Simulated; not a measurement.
System: antifluorite Rb2S. Method: G0W0@PBEsol+SOC (plane waves, hard PAW, contour deformation, complete-basis limit, spin–orbit shift from PBEsol).

Run with largest k mesh 8×8×8 (not extrapolated in the mesh).

Cell (measured lattice):

```xyz
3
Lattice="0.0000 3.8249 3.8249 3.8249 0.0000 3.8249 3.8249 3.8249 0.0000" Properties=species:S:1:pos:R:3 pbc="T T T"
Rb     1.9124     1.9124     1.9124
Rb     5.7374     5.7374     5.7374
S      0.0000     0.0000     0.0000
```

### Question
Predict the band gap.

### Answer

* **band gap**: 3.65 eV

Note: spin–orbit coupling enters as the shift of the gap found with a semilocal functional; cell and atoms aren't relaxed at this level.

Cost on a shared machine: roughly 2.9 core-hours.
